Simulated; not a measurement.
A 71-atom cell of Si vacancy + C vacancy + Sc interstitial in 4H silicon carbide, charge +1, off equilibrium (a step of a relaxation). Method: PBE, PAW (plane waves to 420 eV). 2×2×2 Γ-centred k-points, no spin polarisation. The relaxation began from the geometry relaxed at the charge before, with small random moves. Other starts of this defect can end lower.

```
71
Lattice="9.282 0.000 0.000 -4.641 8.039 0.000 0.000 0.000 10.129" Properties=species:S:1:pos:R:3 pbc="T T T"
Si     0.006     0.000     5.067
Si     0.017     0.004    10.138
Si     0.020     1.777     2.552
Si     1.553     0.893     7.581
C      0.003    -0.003     1.895
C      0.004    -0.002     6.968
C      0.006     1.786     4.432
C      1.552     0.892     9.498
Si    -1.544     2.680     5.090
Si    -1.443     2.620    10.224
Si    -1.529     4.473     2.569
Si     0.005     3.560     7.564
C     -1.550     2.683     1.931
C     -1.464     2.635     6.941
C     -1.541     4.466     4.451
C     -0.013     3.584     9.494
Si    -3.089     5.357     5.088
Si    -3.089     5.472    10.225
Si    -3.089     7.163     2.553
Si    -1.553     6.257     7.564
C     -3.089     5.349     1.931
C     -3.088     5.448     6.939
C     -3.089     7.146     4.432
C     -1.540     6.229     9.494
Si     3.099    -0.001     5.068
Si     3.088     0.005    10.139
Si     3.083     1.776     2.553
Si     4.636     0.899     7.564
C      3.102    -0.003     1.895
C      3.101    -0.002     6.968
C      3.099     1.785     4.433
C      4.667     0.900     9.494
Si     1.552     2.678     5.068
Si     1.552     2.666    10.138
Si     1.552     4.469     2.547
Si     3.100     3.560     7.566
C      1.552     2.682     1.895
C      1.553     2.682     6.968
C      1.552     4.466     4.443
C      3.118     3.584     9.495
Si     0.005     5.359     5.073
Si     0.015     5.363    10.144
Si     0.009     7.143     2.547
Si     1.552     6.251     7.590
C      0.005     5.358     1.904
C      0.007     5.359     6.968
C      0.005     7.144     4.444
C      1.552     6.250     9.504
Si     6.193    -0.002     5.074
Si     6.194    -0.014    10.144
Si     6.193     1.771     2.570
Si     7.751     0.899     7.564
C      6.193    -0.001     1.905
C      6.194    -0.003     6.969
C      6.193     1.785     4.453
C      7.721     0.900     9.494
Si     4.649     2.680     5.091
Si     4.548     2.619    10.224
Si     4.633     4.472     2.569
C      4.654     2.683     1.930
C      4.570     2.635     6.943
C      4.645     4.466     4.451
Si     3.098     5.358     5.073
Si     3.090     5.363    10.144
Si     3.096     7.143     2.547
Si     4.658     6.257     7.564
C      3.099     5.358     1.905
C      3.098     5.360     6.969
C      3.099     7.145     4.443
C      4.645     6.227     9.493
Sc     6.196     3.575     7.931
```

Problem. Which atoms (counted from 1) feel the largest forces, and how much energy is released by the end of this relaxation?

Solution. 
```
atom     Fx     Fy     Fz  size (eV/Å)
----  -----  -----  -----  -----------
Sc71  -0.02  -0.02  -0.38         0.38
Si58  -0.04   0.00   0.15         0.15
Si18   0.00   0.04   0.15         0.15
Si10   0.03  -0.02   0.15         0.15
```
Relaxation lowers the energy by 0.015 eV.
